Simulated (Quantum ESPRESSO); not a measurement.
**Worked example: self-consistent single point of Se (P3_121, 3 atoms in the cell) in Quantum ESPRESSO**

Computed with PBE, PSlibrary ultrasoft (PBE) pseudopotentials (plane waves; Quantum ESPRESSO).

This input was run:

```fortran
&control
  calculation = 'scf',
  prefix = 'Se',
  outdir = './tmp',
  pseudo_dir = './',
  verbosity = 'high',
  tprnfor = .true.,
  tstress = .true.,
/
&system
  ibrav = 0,
  nat = 3,
  ntyp = 1,
  ecutwfc = 30,
  ecutrho = 180,
  occupations = 'smearing',
  smearing = 'fd',
  degauss = 0.00147,
/
&electrons
  conv_thr = 1.0d-10,
/
ATOMIC_SPECIES
Se    78.9710  Se.pbe-n-rrkjus_psl.1.0.0.UPF
CELL_PARAMETERS angstrom
   4.488152203     0.000000000     0.000000000
  -2.244076102     3.886853824     0.000000000
   0.000000000     0.000000000     4.960378000
ATOMIC_POSITIONS crystal
Se    0.217890000    0.000000000    0.333333333
Se    0.000000000    0.217890000    0.666666667
Se    0.782110000    0.782110000    0.000000000
K_POINTS automatic
5 5 4  0 0 0
```

The program printed (abridged):

```
     Message from routine setup:
     using ibrav=0 with symmetry is DISCOURAGED, use correct ibrav instead
     G-vector sticks info
     --------------------
     sticks:   dense  smooth     PW     G-vecs:    dense   smooth      PW
     Sum         889     595    187                23705    12963    2173

     bravais-lattice index     =            0
     lattice parameter (alat)  =       8.4814  a.u.
     unit-cell volume          =     583.9520 (a.u.)^3
     number of atoms/cell      =            3
     number of atomic types    =            1
     number of electrons       =        18.00
     number of Kohn-Sham states=           13
     kinetic-energy cutoff     =      30.0000  Ry
     charge density cutoff     =     180.0000  Ry
     scf convergence threshold =      1.0E-10
     mixing beta               =       0.7000
     number of iterations used =            8  plain     mixing
     Exchange-correlation= PBE
                           (   1   4   3   4   0   0   0)

     crystal axes: (cart. coord. in units of alat)
               a(1) = (   1.000000   0.000000   0.000000 )
               a(2) = (  -0.500000   0.866025   0.000000 )
               a(3) = (   0.000000   0.000000   1.105216 )

     reciprocal axes: (cart. coord. in units 2 pi/alat)
               b(1) = (  1.000000  0.577350 -0.000000 )
               b(2) = (  0.000000  1.154701  0.000000 )
               b(3) = (  0.000000 -0.000000  0.904800 )

     ./Se.pbe-n-rrkjus_psl.1.0.0.UPF
     Pseudo is Ultrasoft + core correction, Zval =  6.0
     Using radial grid of 1211 points,  4 beta functions with:
     Q(r) pseudized with 0 coefficients

     atomic species   valence    mass     pseudopotential
     Se                6.00    78.97100     Se( 1.00)

      6 Sym. Ops. (no inversion) found ( 4 have fractional translation)

   Cartesian axes

     site n.     atom                  positions (alat units)
         1        Se     tau(   1) = (   0.2178900   0.0000000   0.3684054  )
         2        Se     tau(   2) = (  -0.1089450   0.1886983   0.7368107  )
         3        Se     tau(   3) = (   0.3910550   0.6773271   0.0000000  )

   Crystallographic axes

     site n.     atom                  positions (cryst. coord.)
         1        Se     tau(   1) = (  0.2178900  0.0000000  0.3333333  )
         2        Se     tau(   2) = (  0.0000000  0.2178900  0.6666667  )
         3        Se     tau(   3) = (  0.7821100  0.7821100  0.0000000  )

     number of k points=    17  Fermi-Dirac smearing, width (Ry)=  0.0015
                       cart. coord. in units 2pi/alat
        k(    1) = (   0.0000000   0.0000000   0.0000000), wk =   0.0200000
        k(    2) = (   0.0000000   0.0000000   0.2262001), wk =   0.0400000
        k(    3) = (   0.0000000   0.0000000  -0.4524002), wk =   0.0200000
   [... 14 lines left out ...]

     Dense  grid:    23705 G-vectors     FFT dimensions: (  40,  40,  45)

     Smooth grid:    12963 G-vectors     FFT dimensions: (  30,  30,  36)

     Initial potential from superposition of free atoms

     starting charge      17.9998, renormalised to      18.0000

     Self-consistent Calculation

     iteration #  1     ecut=    30.00 Ry     beta= 0.70
     Davidson diagonalization with overlap

---- Real-time Memory Report at c_bands before calling an iterative solver
            64 MiB given to the printing process from OS
            25 MiB allocation reported by mallinfo(arena+hblkhd)
------------------
     ethr =  1.00E-02,  avg # of iterations =  5.7

     Threshold (ethr) on eigenvalues was too large:
     Diagonalizing with lowered threshold

     Davidson diagonalization with overlap

---- Real-time Memory Report at c_bands before calling an iterative solver
            73 MiB given to the printing process from OS
            41 MiB allocation reported by mallinfo(arena+hblkhd)
------------------
     ethr =  1.73E-04,  avg # of iterations =  3.5

     total energy              =     -62.45296322 Ry
     estimated scf accuracy    <       0.03007018 Ry

     iteration #  2     ecut=    30.00 Ry     beta= 0.70
     Davidson diagonalization with overlap

---- Real-time Memory Report at c_bands before calling an iterative solver
            75 MiB given to the printing process from OS
            41 MiB allocation reported by mallinfo(arena+hblkhd)
------------------
     ethr =  1.67E-04,  avg # of iterations =  1.4

     total energy              =     -62.45452034 Ry
     estimated scf accuracy    <       0.00147023 Ry

     iteration #  3     ecut=    30.00 Ry     beta= 0.70
     Davidson diagonalization with overlap

---- Real-time Memory Report at c_bands before calling an iterative solver
            75 MiB given to the printing process from OS
            43 MiB allocation reported by mallinfo(arena+hblkhd)
------------------
     ethr =  8.17E-06,  avg # of iterations =  5.0

     total energy              =     -62.45466593 Ry
     estimated scf accuracy    <       0.00008320 Ry

   [... 2 blocks of this kind left out ...]

     iteration #  6     ecut=    30.00 Ry     beta= 0.70
     Davidson diagonalization with overlap

---- Real-time Memory Report at c_bands before calling an iterative solver
            77 MiB given to the printing process from OS
            44 MiB allocation reported by mallinfo(arena+hblkhd)
------------------
     ethr =  2.17E-10,  avg # of iterations =  2.0

     total energy              =     -62.45468377 Ry
     estimated scf accuracy    <          5.7E-09 Ry

     iteration #  7     ecut=    30.00 Ry     beta= 0.70
     Davidson diagonalization with overlap

---- Real-time Memory Report at c_bands before calling an iterative solver
            77 MiB given to the printing process from OS
            44 MiB allocation reported by mallinfo(arena+hblkhd)
------------------
     ethr =  3.15E-11,  avg # of iterations =  2.0

     End of self-consistent calculation

          k = 0.0000 0.0000 0.0000 (  1607 PWs)   bands (ev):

   -11.5208  -7.4869  -7.4869   0.2897   0.2897   0.5535   2.1585   2.1585
     3.8184   6.2030   6.2030   6.4789  10.0910

     occupation numbers
     1.0000   1.0000   1.0000   1.0000   1.0000   1.0000   1.0000   1.0000
     1.0000   0.0000   0.0000   0.0000   0.0000

          k = 0.0000 0.0000 0.2262 (  1642 PWs)   bands (ev):

   -11.2293  -9.0678  -6.0145  -0.3051   0.5931   0.6705   2.3279   2.6583
     3.3773   5.7892   5.8235   6.0250  11.1130

     occupation numbers
     1.0000   1.0000   1.0000   1.0000   1.0000   1.0000   1.0000   1.0000
     1.0000   0.0000   0.0000   0.0000   0.0000

   [... 15 blocks of this kind left out ...]

     the Fermi energy is     4.8347 ev

!    total energy              =     -62.45468377 Ry
     estimated scf accuracy    <          5.1E-11 Ry
     smearing contrib. (-TS)   =      -0.00000000 Ry
     internal energy E=F+TS    =     -62.45468377 Ry

     The total energy is F=E-TS. E is the sum of the following terms:
     one-electron contribution =      -0.86494738 Ry
     hartree contribution      =       7.59016193 Ry
     xc contribution           =     -19.16546324 Ry
     ewald contribution        =     -50.01443508 Ry

     convergence has been achieved in   7 iterations

     Forces acting on atoms (cartesian axes, Ry/au):

     atom    1 type  1   force =     0.01907468    0.00000000    0.00000000
     atom    2 type  1   force =    -0.00953734    0.01651916    0.00000000
     atom    3 type  1   force =    -0.00953734   -0.01651916   -0.00000000

     Total force =     0.033038     Total SCF correction =     0.000011

          total   stress  (Ry/bohr**3)                   (kbar)     P=       22.68
   0.00011804   0.00000000   0.00000000           17.36        0.00        0.00
   0.00000000   0.00011804   0.00000000            0.00       17.36        0.00
   0.00000000   0.00000000   0.00022644            0.00        0.00       33.31

   JOB DONE.
```

The run converged in 7 iterations.

The starting cell comes from a database of computed structures (which also holds hypothetical and non-ambient phases and stackings), without a prior relaxation at this level. Its lattice was rescaled by a random factor within 2.5 % of one.
